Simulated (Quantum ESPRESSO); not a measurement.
Quantum ESPRESSO run on CsBr (P4mm, 2 atoms in the cell): self-consistent single point.

Computed with PBE, GBRV 1.5 ultrasoft (PBE) pseudopotentials (plane waves; Quantum ESPRESSO).

The change in words: 1 x 1 x 1 supercell, one Cs atom moved by 0.02 angstrom along z. Reference geometry:
```
CELL_PARAMETERS angstrom
      4.26855     0.00000     0.00000
      0.00000     4.26855     0.00000
      0.00000     0.00000     4.26855
ATOMIC_POSITIONS crystal
  Cs 0.00000 0.00000 0.00000
  Br 0.50000 0.50000 0.50000
```

Reference input (self-consistent single point, DFT, PBE, plane waves, GBRV 1.5 ultrasoft (PBE) pseudopotentials): ecutwfc = 40 Ry; ecutrho = 200 Ry; occupations = smearing; smearing = fd; degauss = 0.00147 Ry; potentials = {Cs: cs_pbe_v1.uspp.F.UPF, Br: br_pbe_v1.4.uspp.F.UPF}; K_POINTS = automatic 6 6 6 0 0 0; conv_thr = 1e-11 Ry; mixing_beta = 0.3. This run's input differs from it in these lines:

```diff
@@ -27,3 +27,3 @@
 ATOMIC_POSITIONS {angstrom}
-Cs    0.0000000000    0.0000000000    0.0000000000
+Cs    0.0000000000    0.0000000000    0.0199981567
 Br    2.1342750000    2.1342750000    2.1342750000
```

Log, with long lists cut:

```
     Self-consistent Calculation

     iteration #  1     ecut=    40.00 Ry     beta= 0.30

---- Real-time Memory Report at c_bands before calling an iterative solver
           123 MiB given to the printing process from OS
            41 MiB allocation reported by mallinfo(arena+hblkhd)
------------------

     Threshold (ethr) on eigenvalues was too large:
     Diagonalizing with lowered threshold

---- Real-time Memory Report at c_bands before calling an iterative solver
           143 MiB given to the printing process from OS
            46 MiB allocation reported by mallinfo(arena+hblkhd)
------------------

   [... lines left out ...]

---- Real-time Memory Report at c_bands before calling an iterative solver
           152 MiB given to the printing process from OS
            55 MiB allocation reported by mallinfo(arena+hblkhd)
------------------

     total energy              =    -110.17093418 Ry
     estimated scf accuracy    <          5.8E-10 Ry

     iteration # 11     ecut=    40.00 Ry     beta= 0.30

---- Real-time Memory Report at c_bands before calling an iterative solver
           152 MiB given to the printing process from OS
            55 MiB allocation reported by mallinfo(arena+hblkhd)
------------------
     End of self-consistent calculation

     the Fermi energy is     5.3018 ev

!    total energy              =    -110.17093419 Ry
     estimated scf accuracy    <          6.4E-12 Ry
     smearing contrib. (-TS)   =       0.00000000 Ry
     internal energy E=F+TS    =    -110.17093419 Ry

     convergence has been achieved in  11 iterations

     Forces acting on atoms (cartesian axes, Ry/au):

     atom    1 type  1   force =     0.00000000    0.00000000   -0.00072284
     atom    2 type  2   force =     0.00000000    0.00000000    0.00072284

     Total force =     0.001022     Total SCF correction =     0.000000

          total   stress  (Ry/bohr**3)                   (kbar)     P=       12.12
   0.00008242   0.00000000   0.00000000           12.12        0.00        0.00
   0.00000000   0.00008242   0.00000000            0.00       12.12        0.00
   0.00000000   0.00000000   0.00008235            0.00        0.00       12.11

   JOB DONE.
```

The run converged in 11 iterations. Against the reference run the free energy is nearly the same (within 1 meV/atom), the pressure stays at 1.21 GPa, the largest force goes from 0.000 to 0.019 eV/Å and the gap on the mesh stays at 4.576 eV.

The starting cell has typed, rounded lattice constants, without a prior relaxation at this level. Its lattice was rescaled by up to half a per cent. For this run, on top of that: 1 x 1 x 1 supercell, one Cs atom moved by 0.02 angstrom along z.

Cost on one core of a shared machine: roughly 30 s.
